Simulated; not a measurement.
## WS2 under a change: S → C

Base system: WS2 in the 2H-MoS2 type structure (space group P6_3/mmc, No. 194; a = 3.1700 Å, c = 12.4918 Å; layered, stacked along the Cartesian z axis).

One thing is altered: every S is replaced by C, then cell and atoms are relaxed.

Level of theory: plane-wave PAW DFT at the r2SCAN+rVV10 level (unnamed code 500 eV), no SOC. k-mesh 16×16×5 (Γ-centred); smearing 0.05 eV (Fermi–Dirac), for the changed cell.

| quantity | base | changed | shift |
|---|---|---|---|
| volume per atom | 18.12 Å³ | 14.09 Å³ | -4.024 Å³ |
| density | 7.58 g/cm³ | 8.16 g/cm³ | +0.588 g/cm³ |
| lattice parameter a | 3.170 Å | 3.253 Å | +0.083 Å |
| c/a ratio | 3.941 | 2.837 | -1.1034 |
| band gap | 1.13 eV | zero | – |

Final structure:

```
CELL_PARAMETERS angstrom
      3.25276     0.00000     0.00000
     -1.62638     2.81698     0.00000
      0.00000     0.00000     9.22892
ATOMIC_POSITIONS crystal
  W  0.33333 0.66667 0.25000
  W  0.66667 0.33333 0.75000
  C  0.33333 0.66667 0.65811
  C  0.66667 0.33333 0.15811
  C  0.66667 0.33333 0.34189
  C  0.33333 0.66667 0.84189
```

Spin-orbit coupling, missing from the scalar runs, can matter with W. No phonon test of stability was made. As relaxed here, WC2 is a hypothetical phase, not in the database extracts checked. All final runs are without spin polarisation. WC2 changed shape or symmetry markedly on relaxing and may have left the parent's structure type. A zero or small gap of WC2 can be the functional's error rather than a property of the material.
